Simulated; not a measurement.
System: ZnSnP₂ (I-42d, No. 122, 8 atoms in the cell; start mp-4175). Method: HSE06 (PAW).

Run with plane-wave cutoff 460 eV, 6×6×6 k mesh, Fermi–Dirac smearing 0.01 eV, scalar-relativistic PAW data made under PBE.

Cell (relaxed with PBEsol):

```xyz
8
Lattice="-2.8107 2.8107 5.6414 2.8107 -2.8107 5.6414 2.8107 2.8107 -5.6414" Properties=species:S:1:pos:R:3 pbc="T T T"
Zn     0.0000     2.8107     2.8207
Zn     0.0000     0.0000     0.0000
Sn     2.8107     0.0000     2.8207
Sn     0.0000     0.0000     5.6414
P      1.2674     1.4054     1.4103
P     -1.4054     1.5433     4.2310
P      1.5433     1.4054     7.0517
P      4.2161     1.2674    -1.4103
```

**Question.** What does this level give for the band gap?

**Answer.** 
band gap: 1.71 eV (on the SCF k mesh)

Note: cell and atoms aren't relaxed at this level (largest force component 0.37 eV/Å, pressure 1.4 GPa).

Spin–orbit coupling is not included.

A start named mp-… is a Materials Project structure, which need not be a measured phase.
